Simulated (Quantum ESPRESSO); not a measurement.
## Worked example: self-consistent single point of Al2Pt (Fm-3m, 3 atoms in the cell) in Quantum ESPRESSO

Method: PBE, GBRV 1.5 ultrasoft (PBE) pseudopotentials (plane waves; Quantum ESPRESSO).

Input:

```fortran
&control
 calculation = 'scf'
 prefix = 'al2pt'
 outdir = './work'
 pseudo_dir = './'
 tprnfor = .true.
 tstress = .true.
/
&system
 ibrav = 2
 celldm(1) = 11.0035766470
 nat = 3
 ntyp = 2
 ecutwfc = 40
 ecutrho = 320
 occupations = 'smearing'
 smearing = 'gauss'
 degauss = 0.0073499
/
&electrons
 conv_thr = 1.0d-9
 mixing_beta = 0.7
/
ATOMIC_SPECIES
Al    26.9815  al_pbe_v1.uspp.F.UPF
Pt   195.0840  pt_pbe_v1.4.uspp.F.UPF
ATOMIC_POSITIONS crystal
Al    0.2500000000    0.2500000000    0.2500000000
Al    0.7500000000    0.7500000000    0.7500000000
Pt    0.0000000000    0.0000000000    0.0000000000
K_POINTS automatic
13 13 13  0 0 0
```

Output, abridged:

```
     G-vector sticks info
     --------------------
     sticks:   dense  smooth     PW     G-vecs:    dense   smooth      PW
     Sum        1345     673    211                32311    11311    1989

     bravais-lattice index     =            2
     lattice parameter (alat)  =      11.0036  a.u.
     unit-cell volume          =     333.0747 (a.u.)^3
     number of atoms/cell      =            3
     number of atomic types    =            2
     number of electrons       =        22.00
     number of Kohn-Sham states=           15
     kinetic-energy cutoff     =      40.0000  Ry
     charge density cutoff     =     320.0000  Ry
     scf convergence threshold =      1.0E-09
     mixing beta               =       0.7000
     number of iterations used =            8  plain     mixing
     Exchange-correlation=  SLA  PW   PBX  PBC
                           (   1   4   3   4   0   0   0)

     crystal axes: (cart. coord. in units of alat)
               a(1) = (  -0.500000   0.000000   0.500000 )
               a(2) = (   0.000000   0.500000   0.500000 )
               a(3) = (  -0.500000   0.500000   0.000000 )

     reciprocal axes: (cart. coord. in units 2 pi/alat)
               b(1) = ( -1.000000 -1.000000  1.000000 )
               b(2) = (  1.000000  1.000000  1.000000 )
               b(3) = ( -1.000000  1.000000 -1.000000 )

     ./al_pbe_v1.uspp.F.UPF
     Pseudo is Ultrasoft + core correction, Zval =  3.0
     Using radial grid of  893 points,  3 beta functions with:
     Q(r) pseudized with  8 coefficients,  rinner =    0.900   0.900   0.900
                                                       0.900   0.900

     ./pt_pbe_v1.4.uspp.F.UPF
     Pseudo is Ultrasoft + core correction, Zval = 16.0
     Using radial grid of  985 points,  6 beta functions with:
     Q(r) pseudized with  8 coefficients,  rinner =    1.300   1.300   1.300
                                                       1.300   1.300

     atomic species   valence    mass     pseudopotential
     Al                3.00    26.98150     Al( 1.00)
     Pt               16.00   195.08400     Pt( 1.00)

     48 Sym. Ops., with inversion, found

   Cartesian axes

     site n.     atom                  positions (alat units)
         1        Al     tau(   1) = (  -0.2500000   0.2500000   0.2500000  )
         2        Al     tau(   2) = (  -0.7500000   0.7500000   0.7500000  )
         3        Pt     tau(   3) = (   0.0000000   0.0000000   0.0000000  )

     number of k points=    84  Gaussian smearing, width (Ry)=  0.0073
                       cart. coord. in units 2pi/alat
        k(    1) = (   0.0000000   0.0000000   0.0000000), wk =   0.0009103
        k(    2) = (  -0.0769231   0.0769231  -0.0769231), wk =   0.0072827
        k(    3) = (  -0.1538462   0.1538462  -0.1538462), wk =   0.0072827
   [... 81 lines left out ...]

     Dense  grid:    32311 G-vectors     FFT dimensions: (  45,  45,  45)

     Smooth grid:    11311 G-vectors     FFT dimensions: (  32,  32,  32)

     Initial potential from superposition of free atoms

     starting charge      21.4951, renormalised to      22.0000

     negative rho (up, down):  1.880E-01 0.000E+00

     Self-consistent Calculation

     iteration #  1     ecut=    40.00 Ry     beta= 0.70
     Davidson diagonalization with overlap
     ethr =  1.00E-02,  avg # of iterations =  3.4

     negative rho (up, down):  1.652E-01 0.000E+00

     total energy              =    -222.98026385 Ry
     estimated scf accuracy    <       2.21647612 Ry

     iteration #  2     ecut=    40.00 Ry     beta= 0.70
     Davidson diagonalization with overlap
     ethr =  1.00E-02,  avg # of iterations =  2.3

     negative rho (up, down):  1.737E-01 0.000E+00

     total energy              =    -223.82605075 Ry
     estimated scf accuracy    <       3.77768308 Ry

     iteration #  3     ecut=    40.00 Ry     beta= 0.70
     Davidson diagonalization with overlap
     ethr =  1.00E-02,  avg # of iterations =  2.0

     negative rho (up, down):  1.734E-01 0.000E+00

     total energy              =    -224.26936459 Ry
     estimated scf accuracy    <       0.10729166 Ry

   [... 4 blocks of this kind left out ...]

     iteration #  8     ecut=    40.00 Ry     beta= 0.70
     Davidson diagonalization with overlap
     ethr =  1.36E-09,  avg # of iterations =  2.1

     negative rho (up, down):  1.734E-01 0.000E+00

     total energy              =    -224.29743496 Ry
     estimated scf accuracy    <       0.00000025 Ry

     iteration #  9     ecut=    40.00 Ry     beta= 0.70
     Davidson diagonalization with overlap
     ethr =  1.16E-09,  avg # of iterations =  2.0

     negative rho (up, down):  1.734E-01 0.000E+00

     End of self-consistent calculation

          k = 0.0000 0.0000 0.0000 (  1411 PWs)   bands (ev):

   -41.4889 -41.4889 -41.4889   1.2394   6.5040   6.5040   6.5040   7.9285
     7.9285  15.0463  15.7013  15.7013  15.7013  17.4590  17.4590

          k =-0.0769 0.0769-0.0769 (  1435 PWs)   bands (ev):

   -41.4892 -41.4890 -41.4890   1.3244   6.4555   6.5335   6.5335   7.9172
     7.9172  14.5415  15.2264  15.4729  15.4729  17.7134  17.7135

   [... 82 blocks of this kind left out ...]

     the Fermi energy is    11.8304 ev

!    total energy              =    -224.29743501 Ry
     estimated scf accuracy    <          5.4E-10 Ry
     smearing contrib. (-TS)   =      -0.00035558 Ry
     internal energy E=F+TS    =    -224.29707943 Ry

     The total energy is F=E-TS. E is the sum of the following terms:
     one-electron contribution =     -80.94647070 Ry
     hartree contribution      =      52.27422884 Ry
     xc contribution           =     -65.68171523 Ry
     ewald contribution        =    -129.94312235 Ry

     convergence has been achieved in   9 iterations

     negative rho (up, down):  1.734E-01 0.000E+00

     Forces acting on atoms (cartesian axes, Ry/au):

     atom    1 type  1   force =     0.00000000    0.00000000   -0.00000000
   [... zero for the other atoms too ...]

     Total force =     0.000000     Total SCF correction =     0.000000

     negative rho (up, down):  1.734E-01 0.000E+00
          total   stress  (Ry/bohr**3)                   (kbar)     P=       89.28
   0.00060692   0.00000000  -0.00000000           89.28        0.00       -0.00
   0.00000000   0.00060692   0.00000000            0.00       89.28        0.00
  -0.00000000   0.00000000   0.00060692           -0.00        0.00       89.28

   JOB DONE.
```

The run converged in 9 iterations.

The starting cell comes from a database of computed structures (which also holds hypothetical and non-ambient phases and stackings), without a prior relaxation at this level. Its lattice was rescaled by a random factor within 2.5 % of one. Spin polarisation is off. With a pressure of about 9 GPa the cell is away from its equilibrium volume at this level.

Cost on one core of a shared machine: roughly 50 s.
